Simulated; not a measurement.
```yaml
crystal:
  lattice:
    - [2.74020, 0.00000, 0.00000]
    - [-1.37010, 2.37308, 0.00000]
    - [0.00000, 0.00000, 26.82907]
  atoms:
    - { symbol: Ir, position: [0.00000, 0.00000, 0.00041] }
    - { symbol: Ir, position: [0.66667, 0.33333, 0.08356] }
    - { symbol: Ir, position: [0.33333, 0.66667, 0.16644] }
    - { symbol: Ir, position: [0.00000, 0.00000, 0.24959] }
    - { symbol: Ir, position: [0.33333, 0.66667, 0.33374] }
    - { symbol: Ir, position: [0.00000, 0.00000, 0.41690] }
    - { symbol: Ir, position: [0.66667, 0.33333, 0.49977] }
    - { symbol: Ir, position: [0.33333, 0.66667, 0.58293] }
    - { symbol: Ir, position: [0.66667, 0.33333, 0.66707] }
    - { symbol: Ir, position: [0.33333, 0.66667, 0.75023] }
    - { symbol: Ir, position: [0.00000, 0.00000, 0.83310] }
    - { symbol: Ir, position: [0.66667, 0.33333, 0.91626] }
```

The numbers are results of PBE (plane waves to 420 eV, PAW), not measurements. No spin–orbit coupling. Its k-point mesh 27×27×4, Fermi–Dirac width 0.1 eV.

**Question.** Which polytype is this, and how does it compare with the cubic form?

**Answer.** Ir 12R (hcch), stacking ACBABACBCBAC, hexagonality 50 %, space group R-3m (a stacking that need not occur in nature); +35 meV/atom against 3C, layer spacing over a = 0.8159 (ideal 0.8165).
